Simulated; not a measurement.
Stackings of Al-slab on hBN

Shifts are of the upper layer in fractions of its own cell; each row is held in its registry by symmetry or ends near it. The vacuum step is the top level less the bottom one. An Al slab on one hBN sheet, Al28B9N9 per cell (the planes next to the gap being B/N below and Al above; layers strained to one cell). The lattices aren't aligned: they are twisted by −19.1° in the rows called parallel and by 160.9° in those called antiparallel.

Level of theory: PBE+D3(BJ) (plane waves to 420 eV, PAW). Scalar-relativistic, without spin–orbit coupling. A dipole correction is on.

```json
[
 {"registry and contact": "antiparallel, shifted by (1/3,2/3), started at 3.1 Å", "space group": "P3", "spacing (Å)": "3.52", "energy over the lowest (meV/Å²)": "0.0", "vacuum step (eV)": "+0.49"},
 {"registry and contact": "antiparallel, shifted by (1/3,2/3), started at 2.1 Å", "space group": "P3", "spacing (Å)": "3.51", "energy over the lowest (meV/Å²)": "0.0", "vacuum step (eV)": "+0.49"},
 {"registry and contact": "parallel, shifted by (1/3,2/3), started at 3.1 Å", "space group": "P3", "spacing (Å)": "3.51", "energy over the lowest (meV/Å²)": "0.0", "vacuum step (eV)": "+0.49"},
 {"registry and contact": "parallel, shifted by (1/3,2/3), started at 2.1 Å", "space group": "P3", "spacing (Å)": "3.52", "energy over the lowest (meV/Å²)": "0.0", "vacuum step (eV)": "+0.48"}
]
```
